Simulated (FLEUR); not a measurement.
A self-consistent single point of BAs (R3m, 2 atoms in the cell) with FLEUR.

Computed with FLEUR with PBE, all-electron FLAPW (FLEUR), scalar-relativistic valence.

```
CELL_PARAMETERS angstrom
      0.00000     2.38283     2.38283
      2.38283     0.00000     2.38283
      2.38283     2.38283     0.00000
ATOMIC_POSITIONS crystal
  B  0.00606 0.00606 0.00606
  As 0.25000 0.25000 0.25000
```

Reference input (self-consistent single point, DFT, PBE, all-electron FLAPW (FLEUR), scalar-relativistic valence): Kmax = 4.7 1/bohr; GmaxXC = 14.1 1/bohr; xcFunctional = pbe; jspins = 1; l_soc = F; mode = hist; fermiSmearingEnergy = 0.00073499 Htr; mesh (inpgen div1-3) = 4 4 4; inpgen gamma flag = true; Gmax = 14.1 1/bohr; numbands = 0; maxIterBroyd = 99. This run's input differs from it in these lines:

```diff
@@ -14,3 +14,3 @@
 &comp jspins=1 /
-&kpt div1=4 div2=4 div3=4 gamma=t /
+&kpt div1=15 div2=15 div3=15 /
 &end /
```

Output, abridged:

```
 Iteration:     1   Distance:      13.29788966 me/bohr^3
 Iteration:     2   Distance:      12.09576449 me/bohr^3
 Iteration:     3   Distance:       5.53472238 me/bohr^3
 Iteration:     4   Distance:       2.29121939 me/bohr^3
 Iteration:     5   Distance:       1.64725564 me/bohr^3
   [... 6 lines left out ...]
 Iteration:    12   Distance:       0.00036389 me/bohr^3
 Iteration:    13   Distance:       0.00006267 me/bohr^3
 Iteration:    14   Distance:       0.00004836 me/bohr^3
 Iteration:    15   Distance:       0.00000981 me/bohr^3
 Reset of history
 Run finished successfully
 Stop message:
   Structural relaxation: new displacements generated

[file out, last iteration]
             iter=     16
[...]
          total density-effective poten   -3.6504963502E+03
          total charge density-energy d   -8.7971419906E+01
 Updated energy parameters for spin:           1
[...]
 fermi energy and band-weighting factors:

[...]
FERMIE:
          first approx. to ef    (T=0)  :   0.339620 htr   (energy of the highest occ. eigenvalue)
          number of occ. states  (T=0)  :       3096
          first approx. to seigv (T=0)  :  -9.346205 htr
          sum of weights of occ. states :   9.000000
          sum of semicore charge        :   0.000000 e
FERHIS:  Fermi-Energy by histogram:
          bandgap                     :   0.049980 htr
   [... lines left out ...]
          charge neutrality (T=0)     :   0.000000    (zero if the highest occ. eigenvalue is "entirely" occupied)
 Direct bandgap for spin            1 :   0.11139391143566602       Htr
 ---->    free energy=                     -2285.9219457649 htr
   [... lines left out ...]
      extrapolation for T->0
 ---->    total electron energy=           -2285.9219457649 htr
 ***** TOTAL FORCES ON ATOMS *****
 TOTAL FORCE FOR ATOM TYPE=  1  X=  0.055   Y=  0.055   Z=  0.055
                       FX_TOT=-0.011407 FY_TOT=-0.011407 FZ_TOT=-0.011407
 TOTAL FORCE FOR ATOM TYPE=  2  X=  2.251   Y=  2.251   Z=  2.251
                       FX_TOT= 0.011375 FY_TOT= 0.011375 FZ_TOT= 0.011375
```

The run converged in 15 iterations. FLEUR gives forces in its relaxation mode, with a further iteration, so its stop message speaks of a relaxation. 

The starting cell has typed, rounded lattice constants, without a prior relaxation at this level. Its lattice was rescaled by up to half a per cent. One atom was moved a little off its site on purpose. Values depend on the basis (sphere radii, cutoffs, local orbitals), which need not be converged.

These are the values that this program gave, and no reference: the default basis lacks the next d shell.

Cost on one core of a shared machine: roughly 5 min.
